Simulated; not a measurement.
Seebeck coefficient (μV/K, mean over directions) of p-type KTaO$_{3}$ (Pm-3m) against carrier density, r2SCAN with spin-orbit coupling, rigid bands. Computed gap 2.48 eV; densities at which minority carriers matter at this gap, or further valleys turn the trend, are left out. Conductivity mass 2.0 mₑ (harmonic mean over directions), N_v = 4.3e20 cm⁻³ at 300 K.

```tsv
hole density	300 K	500 K
1e16 cm⁻³	1149	1200
1e17 cm⁻³	951	1002
1e18 cm⁻³	(withheld)	803
3e18 cm⁻³	658	709
1e19 cm⁻³	(withheld)	605
3e19 cm⁻³	(withheld)	510
1e20 cm⁻³	357	407
3e20 cm⁻³	264	313
1e21 cm⁻³	166	211
```

### Question
Fill in the missing entries.

### Answer

- 1e18 cm⁻³, 300 K: 752
- 1e19 cm⁻³, 300 K: 554
- 3e19 cm⁻³, 300 K: 460

Rigid bands with a gap fixed in temperature, one relaxation time for all states, no polarons or phonon drag, and whether or not such doping can be reached.
